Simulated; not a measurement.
## A computed series for Se: alloy series

Consider Se (space group P3_121, No. 152; a = 4.5345 Å, c = 5.0415 Å; made of chains).

The other end (x = 1) is Te (space group P3_121, No. 152; made of chains): 35.12 Å³/atom, gap 0.23 eV.

Te replaces a fraction x of Se; each row is one arrangement (x, atoms in the cell, starting space group or random), fully relaxed.

Computed with PBE, PAW, 420 eV (no spin-orbit coupling).

Notes on the quantities. gap character: in this cell's own zone, which can be folded.

```csv
variant,gap character,band gap,mixing energy
base,–,1.04 eV,–
"x(Te) = 0.333, 6 atoms, C2 (arrangement A)","indirect, C₂–Y₂ (40 % along) → k = (1/3, -1/3, 0) in the run's primitive reciprocal basis",0.65 eV,-6 meV/atom
"x(Te) = 0.5, 6 atoms, P1","indirect, k = (1/4, -1/2, 0) in the run's primitive reciprocal basis → Y",0.59 eV,-6 meV/atom
"x(Te) = 0.667, 6 atoms, P1","indirect, k = (1/4, -1/2, 0) in the run's primitive reciprocal basis → k = (3/8, -1/2, 0) in the run's primitive reciprocal basis",?,-3 meV/atom
"x(Te) = 0.667, 6 atoms, P2","indirect, E → C₂–Y₂ (33 % along)",0.18 eV,+14 meV/atom
```

### Question
Complete the table.

### Answer

- x(Te) = 0.667, 6 atoms, P1, band gap: 0.39 eV

Each cell is one ordered arrangement of few atoms, which overstates ordering effects compared with a random alloy. With Te present, leaving out spin-orbit coupling can change the band edges. No phonon test of stability was made. No dispersion term is included, though the crystal is made of layers, chains or molecules, so its spacings can come out too wide. The zero or small gap of Te and Te2Se can change with the level of theory. Labels are those of the standard path for the cell's own space group.
